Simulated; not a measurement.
A run: KCl with a change (uniaxial strain ε_zz = −0.50 %); PBE (PAW, no spin-orbit coupling).

Input:

Input:
```yaml
crystal:
  lattice:
    - [0, 3.1907179999, 3.1747644099]
    - [3.1907179999, 0, 3.1747644099]
    - [3.1907179999, 3.1907179999, 0]
  atoms:
    - { symbol: K, position: [0, 0, 0] }
    - { symbol: Cl, position: [0.5, 0.5, 0.5] }
basis: { ecutwfc: 420, ecutrho_ratio: 4, xc_grid: 2, fft_grid_basis: typed }
kpoints: { mp_grid: { grid: [9, 9, 9] } }
hamiltonian:
  xc: pbe
  dispersion: none
  pseudopotentials: { kind: paw }
scf: { occupations: { method: fermi_dirac, width: 0.05 }, convergence: { dr2_threshold: 0.0000000002 } }
relax: { f_tol: 0.005, max_steps: 50 }
output: { forces: true, stress: true }
checkpoint: { write: state.ck, write_every: 1000 }
```

Output (explanatory and most iteration lines left out):

```
Relaxation: its limit of steps is 50 (relax.max_steps)
Pseudopotential: K, paw, valence charge 9
Pseudopotential: Cl, paw, valence charge 7
Crystal: 2 atoms, lattice volume = 64.643 Å³
Basis set: ecut = 420 eV, 1243 PW (Γ), exchange–correlation on 64×64×64 points (8 copies of the dense FFT grid, shifted against one another)
Bands: 12, of which v1, the nominal top of the filled ones, is band 8 counted from 1 (7 counted from 0)
Symmetry: 16 space group operations
Space group: I4/mmm (ITA 139), of the structure as read, at distance tolerance 4.0e-5 Å
k-points: 75 of 729
Functional: x = pbe(κ = 0.804, μ = 0.2195149727645171), c = pbe(β = 0.06672455060314922)
SCF iter   1: F=—  HF=-2621.226083 eV  |F-HF|=—  |Δ(HF+E_count)|=         —  Δρ=2.23e-4  dr2=2.49e-5  ethr=1.77e-3  ⟨swp⟩=6.1  Hψ=5657  notcnv=0
SCF iter   2: F=—  HF=-2621.225919 eV  |F-HF|=—  |Δ(HF+E_count)|=   1.64e-4  Δρ=1.97e-4  dr2=3.32e-5  ethr=1.55e-7  ⟨swp⟩=3.2  Hψ=2421  notcnv=0
SCF 1 converged in 6 iterations: F = -2621.225918 eV  dr2 = 6.12e-11
relax step   1: F+E_penalty+E_count = -2621.22591836 eV  Δ(F+E_penalty+E_count) = +0.000e0 eV  max|allowed force component| = 1.420e-29 eV/Å  Δτ_max = 0.0000 Å  (6 SCF iters, accepted)
SCF converged after 6 iterations
Free energy (F): -2621.225918 eV
Internal energy: -2621.225918 eV  (E = F + TS)
E sigma→0 (E₀):  -2621.225918 eV
Fermi energy:    3.237839 eV
--- Forces (eV/Å), atoms counted from 1 ---
  atom   1  K     -0.00000000     0.00000000     0.00000000
  atom   2  Cl     0.00000000     0.00000000    -0.00000000
--- Stress (GPa, compression-positive) ---
        0.033440       0.000000       0.000000
        0.000000       0.033440       0.000000
        0.000000       0.000000       0.188691
  P = ⅓ Tr σ = 0.0852 GPa (0.852 kbar)
--- Relaxed structure (1 steps of the walk, 1 accepted, 0 SCFs on fresh bases) ---
  atoms:
    - { symbol: K, position: [0.0, 0.0, 0.0] }
    - { symbol: Cl, position: [0.4999999999999999, 0.4999999999999999, 0.5] }
```

Whether these cells are dynamically stable was not tested. The cell was made from KCl in the rock salt structure (space group Fm-3m, No. 225) by this change: uniaxial strain ε_zz = −0.50 %.
